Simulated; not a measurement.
CsPbCl3: response to strain

Base system: CsPbCl3 in the cubic perovskite structure (space group Pm-3m, No. 221).

```xyz
5
Lattice="5.7356 0.0000 0.0000 0.0000 5.7356 0.0000 0.0000 0.0000 5.7356" Properties=species:S:1:pos:R:3 pbc="T T T"
Cs     0.0000     0.0000     0.0000
Pb     2.8678     2.8678     2.8678
Cl     2.8678     0.0000     2.8678
Cl     0.0000     2.8678     2.8678
Cl     2.8678     2.8678     0.0000
```

Cartesian axes are those of the cell as printed.

Strains are applied to the cell and any free atomic positions relax.

Calculations: DFT with PBE, PAW potentials and a 420 eV plane-wave cutoff, spin-orbit coupling left out.

Notes on the quantities. energy relative to the base: free energy F.

```tsv
uniaxial strain ε_zz (%)	energy relative to the base (meV/atom)
0	0.0
0.6	0.2
1.2	0.8
1.8	1.7
2.4	?
3	4.6
```

Question: Fit ΔE = Aε² + Bε³ (ε in %) to the rows shown and predict the withheld row.

Answer: Least squares on the printed values gives A = 0.558 and B = -0.016 meV/atom (largest residual 0.0 meV/atom); this predicts 3.0 meV/atom, and the run gives 3.0 meV/atom, in agreement.

No phonon test of stability was made. Many cubic perovskites are stable only at high temperature; tilts and polar distortions were not tested. This is not the structure that CsPbCl3 has at room temperature and ambient pressure.
